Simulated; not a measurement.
Start of a relaxation of (GaAs)2/(InP)16 zinc blende (001) superlattice on InP:

```xyz
36
Lattice="4.2147 0.0000 0.0000 0.0000 4.2147 0.0000 0.0000 0.0000 53.2450" Properties=species:S:1:pos:R:3 pbc="T T T"
Ga     0.0000     0.0000     0.0000
As     2.1074     0.0000     1.3998
Ga     2.1074     2.1074     2.7995
As     0.0000     2.1074     4.1993
In     0.0000     0.0000     5.6436
P      2.1074     0.0000     7.1325
In     2.1074     2.1074     8.6215
P      0.0000     2.1074    10.1104
In     0.0000     0.0000    11.5993
P      2.1074     0.0000    13.0883
In     2.1074     2.1074    14.5772
P      0.0000     2.1074    16.0662
In     0.0000     0.0000    17.5551
P      2.1074     0.0000    19.0440
In     2.1074     2.1074    20.5330
P      0.0000     2.1074    22.0219
In     0.0000     0.0000    23.5108
P      2.1074     0.0000    24.9998
In     2.1074     2.1074    26.4887
P      0.0000     2.1074    27.9777
In     0.0000     0.0000    29.4666
P      2.1074     0.0000    30.9555
In     2.1074     2.1074    32.4445
P      0.0000     2.1074    33.9334
In     0.0000     0.0000    35.4223
P      2.1074     0.0000    36.9113
In     2.1074     2.1074    38.4002
P      0.0000     2.1074    39.8892
In     0.0000     0.0000    41.3781
P      2.1074     0.0000    42.8670
In     2.1074     2.1074    44.3560
P      0.0000     2.1074    45.8449
In     0.0000     0.0000    47.3338
P      2.1074     0.0000    48.8228
In     2.1074     2.1074    50.3117
P      0.0000     2.1074    51.8006
```

All values below come from PBE (plane waves to 420 eV, PAW). No spin–orbit coupling. Its k-point mesh 7×7×1, Fermi–Dirac width 0.01 eV.

Held fixed: cell quantities a, b, angles; free forces relaxed under 0.02 eV/Å.

What does it relax into, and how much energy is released?

The energy falls by 0.156 eV, and the end has space group Pmm2, which the start had and the run cannot lower.

```xyz
36
Lattice="4.2147 0.0000 0.0000 0.0000 4.2147 0.0000 0.0000 0.0000 53.2114" Properties=species:S:1:pos:R:3 pbc="T T T"
Ga     0.0000     0.0000    -0.1243
As     2.1074     0.0000     1.2619
Ga     2.1074     2.1074     2.6510
As     0.0000     2.1074     4.0280
In     0.0000     0.0000     5.6382
P      2.1074     0.0000     7.1285
In     2.1074     2.1074     8.6205
P      0.0000     2.1074    10.1095
In     0.0000     0.0000    11.5990
P      2.1074     0.0000    13.0881
In     2.1074     2.1074    14.5776
P      0.0000     2.1074    16.0664
In     0.0000     0.0000    17.5557
P      2.1074     0.0000    19.0444
In     2.1074     2.1074    20.5335
P      0.0000     2.1074    22.0220
In     0.0000     0.0000    23.5110
P      2.1074     0.0000    24.9995
In     2.1074     2.1074    26.4885
P      0.0000     2.1074    27.9770
In     0.0000     0.0000    29.4661
P      2.1074     0.0000    30.9546
In     2.1074     2.1074    32.4438
P      0.0000     2.1074    33.9324
In     0.0000     0.0000    35.4216
P      2.1074     0.0000    36.9103
In     2.1074     2.1074    38.3996
P      0.0000     2.1074    39.8883
In     0.0000     0.0000    41.3777
P      2.1074     0.0000    42.8665
In     2.1074     2.1074    44.3559
P      0.0000     2.1074    45.8448
In     0.0000     0.0000    47.3343
P      2.1074     0.0000    48.8237
In     2.1074     2.1074    50.3125
P      0.0000     2.1074    51.8124
```
